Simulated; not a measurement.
Antifluorite K2O was calculated with PBE0 (PAW).

Run with plane-wave cutoff 460 eV, 8×8×8 k mesh, Fermi–Dirac smearing 0.01 eV, scalar-relativistic PAW data made under PBE.

Computed at the level's own relaxed cell.

Question: Give the computed band gap, volume per atom, pressure derivative B′ of the bulk modulus, smallest direct gap on the k points sampled and equilibrium lattice constant a.

Answer: 
* **band gap**: 3.82 eV (on the SCF k mesh) (indirect)
* **volume per atom**: 21.76 Å³/atom
* **pressure derivative B′ of the bulk modulus**: 4.5
* **smallest direct gap on the k points sampled**: 4.32 eV
* **equilibrium lattice constant a**: 6.392 Å

Measured, for comparison: equilibrium volume per atom 22.26 Å³/atom, lattice constant a 6.440 Å (temperature not stated, not corrected to a static lattice; as tabulated in Syrotyuk et al. (2015), arXiv:1510.06546). Computed (rounded) less measured: equilibrium volume per atom -2.2 %, lattice constant a -0.7 %. A static lattice is as a rule a little smaller and stiffer than an uncorrected measurement, which can account for part of this.

Computing time: very roughly 13 core-minutes.

The program is a quantum-chemistry and plane-wave code.
